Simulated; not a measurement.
Take TaN in the rock salt structure (space group Fm-3m, No. 225; a = 4.4170 Å) as the base. Axes: x, y, z lie along the cube axes.

Level of theory: Kohn–Sham DFT with the PBE functional, run with PAW and 420 eV plane waves, spin-orbit coupling left out.

Strains are applied to the cell and any free atomic positions relax; under biaxial strain the out-of-plane vector relaxes too; under stress the whole cell relaxes.

One change was made to it. Results:

| quantity | base | after |
|---|---|---|
| energy relative to the base (free energy F) | 0 meV/atom | +0.1 meV/atom |
| band gap | zero | zero |
| shortest interatomic distance | 2.209 Å | 2.208 Å |

Q: Which of these changes matches the shifts?
A) uniaxial strain ε_xx = +2.20 %
B) biaxial strain +0.89 %, plane normal [110], relaxed out of plane
C) uniaxial stress, 1 GPa tension along z
D) strain tensor (xx, yy, zz, yz, xz, xy) = (−1.38, +0.35, −0.80, −0.49, −0.30, +0.13) %

A: C, uniaxial stress, 1 GPa tension along z. For comparison, the energy relative to the base in the other runs: biaxial strain +0.89 %, plane normal [110], relaxed out of plane gives +2.5 meV/atom; strain tensor (xx, yy, zz, yz, xz, xy) = (−1.38, +0.35, −0.80, −0.49, −0.30, +0.13) % gives +7.3 meV/atom; uniaxial strain ε_xx = +2.20 % gives +10 meV/atom.

A biaxial case was relaxed in a doubled cell and then solved in the primitive one. Without a gap, meshes like the base's 18×18×18 leave anisotropic stresses uncertain by several tenths of a GPa, and small strain energies with them. Stability under load was not tested beyond the relaxation. The final runs are not spin-polarised. This is not the structure that TaN has at room temperature and ambient pressure.
